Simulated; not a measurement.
**By hand: formation energy of TiC (P6₃/mmc) from the elements**

Subject: the formation energy of TiC (P6₃/mmc) from the elements. Reaction: C (graphite) + Ti (hcp) → TiC (P6₃/mmc). The sign is products less reactants. The value is per atom of the solid.

TiC (P6₃/mmc), 4 atoms in the cell; this is a hypothetical structure built by hand, with flat hexagonal Ti–C layers as in h-BN, stacked Ti over C, and not the rock-salt structure of real TiC; spin state with PBE: run without spin. Conventional cell: a = b = 3.5780 Å, c = 4.2606 Å, α = β = 90.00°, γ = 120.00°.

Method: PAW, neutral cells at 0 K with nuclei at rest, on structures from PBE+D3(BJ). The program runs with its default PAW set. Other levels take these structures, unless marked own geometry.

Total energies of the cells in eV, at zero smearing width. They compare only within one column; the weights balance every element.

| cell | atoms | weight | PBE+D3(BJ) | r2SCAN+D4 (own geometry) |
|---|---|---|---|---|
| TiC (P6₃/mmc) | 4 | +2 | -5505.06274 | -5515.42991 |
| C (graphite) | 4 | −1 | -1004.33912 | -1006.97076 |
| Ti (hcp) | 2 | −2 | -5000.56713 | -5008.87315 |

PBE+D3(BJ): 2 × (-5505.06274) − (-1004.33912) − 2 × (-5000.56713) = -4.652 eV; dividing by 8 atoms gives -0.58 eV/atom.

r2SCAN+D4 (own geometry): 2 × (-5515.42991) − (-1006.97076) − 2 × (-5008.87315) = -6.143 eV; dividing by 8 atoms gives -0.77 eV/atom.

What follows from the PBE+D3(BJ) value: A formula unit of this hypothetical TiC has 2 atoms, so it forms with -0.5815 × 2 = -1.163 eV, or -112.2 kJ/mol at 96.485 kJ/mol per eV.
